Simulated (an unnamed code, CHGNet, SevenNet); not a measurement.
## 1T (CdI2-type) MgCl2: properties by level of theory

```csv
level (code),lattice constant a (Å),lattice parameter c (Å)
CHGNet 0.3.0,3.711,6.112
CHGNet-r²SCAN,3.646,5.974
SevenNet-l3i5,3.680,6.695
PBEsol (unnamed code),3.620,6.354
PBE-D3(BJ) (unnamed code),3.623,5.860
```

Caveats: the cell comes from a level without a dispersion term, which matters for the spacing of layers, chains or molecules (PBEsol); the potential was trained on PBE and PBE+U data, which hold no dispersion term either (CHGNet 0.3.0, SevenNet-l3i5). SevenNet-l3i5 keeps the 1T structure, with its layers further apart. The unnamed code's density-functional and Hartree–Fock values are scalar-relativistic unless marked +SOC, with PAW data made under PBE.

The computed numbers hold no vibrational or temperature effects.

The unnamed code is a program for electronic structure.
